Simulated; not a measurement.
Ga2O3: pressure series

Base system: Ga2O3 (space group C2/m, No. 12; a = 12.256 Å, b = 3.039 Å, c = 5.808 Å, α = 90.00°, β = 103.81°, γ = 90.00°).

Cell and atoms are relaxed at each pressure, starting from the β phase. At 22.5 GPa the cell collapsed into a different, denser structure of the same space group (a = 10.690 Å, b = 2.920 Å, c = 6.054 Å), so that candidate is no longer compressed β-Ga2O3.

Calculations: r2SCAN (plane waves to 500 eV, PAW, no spin-orbit coupling).

Candidates:
(a) pressure 4.5 GPa
(b) pressure 22.5 GPa
(c) pressure 9 GPa
(d) pressure −2 GPa

Base values:

```
Item                  Result
-------------------  -------
Smallest direct gap  3.05 eV
```

Question: Order them by smallest direct gap, highest first.

Answer: (b) pressure 22.5 GPa (3.91 eV), (c) pressure 9 GPa (3.43 eV), (a) pressure 4.5 GPa (3.25 eV), (d) pressure −2 GPa (2.96 eV)

Load acts through the strain it causes; cell and atoms are relaxed under it. Whether these cells are dynamically stable was not tested. Apart from the structure reached at 22.5 GPa, no other phases were tried under pressure.

The program is an electronic-structure code.
